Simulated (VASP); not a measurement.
# Al3Sc: stress against strain

Al3Sc (L1_2, Pm-3m, 17.311 Å³/atom and stress up to 0.02 GPa in the relaxed cell, cube axes along x, y and z) under a strain ε along a cube axis (axis z), the other axes held. PBE in VASP (plane waves, PAW), 480 eV, 12×12×12 Γ-centred mesh, Methfessel-Paxton smearing 0.10 eV; ions are relaxed, or left where forces stay under 0.02 eV/Å, within the symmetry of each cell. Stress is positive for a compressed cell.

Here s stands for strain and y for stress zz.

| strain (%) | stress zz (GPa) |
|---|---|
| -1.50 | 2.78 |
| -1.00 | 1.82 |
| -0.50 | 0.89 |
| 0.00 | -0.02 |
| 0.50 | -0.92 |
| 1.00 | -1.79 |
| 1.50 | -2.64 |
| 3.00 | ? |

The 7 complete rows are fitted with a straight line, y against s. Means: s 0, y 0.017. About the means, the sum of products is -12.645 and the sum of squares of s is 7.0000; the slope is their ratio. Least squares gives y = 0.017 - 1.8064·s. Residuals (row less fit): 0.053, -0.003, -0.030, -0.037, -0.034, -0.001, 0.053; standard error 0.043 (degrees of freedom: 5). The slope gives the elastic constant C11 = about 180 GPa.

**Question.** Predict the withheld y at s = 3.00 from the fit, and compare with the calculation.

**Answer.** y = 0.017 - 1.8064 × 3.0 = -5.402 GPa. The calculation gives -4.97 GPa, 0.432 GPa above the prediction (5.6 % of the range of y in the table with this row included). The row lies outside the fitted rows, so this is an extrapolation. From the scatter of the fitted rows alone, a prediction at this place has a standard error of 0.066 GPa, so the miss is 6.5 times that.

A polynomial of degree 2 through the 12 other runs of the series gives -5.02 there, so most of the miss is curvature that the fit leaves out. In a metal these values are sensitive to mesh and smearing; energies are taken to zero smearing, stresses follow the free energy. The runs aren't spin-polarised. Rows are the converged runs of the series near zero and its far end, less any whose ions stayed unrelaxed beside relaxed ones; series whose fitted rows scatter by over a few per cent of the range, as at a crossing or softening among them, aren't shown in this form. Most that stay on the fit to the last digits aren't either.
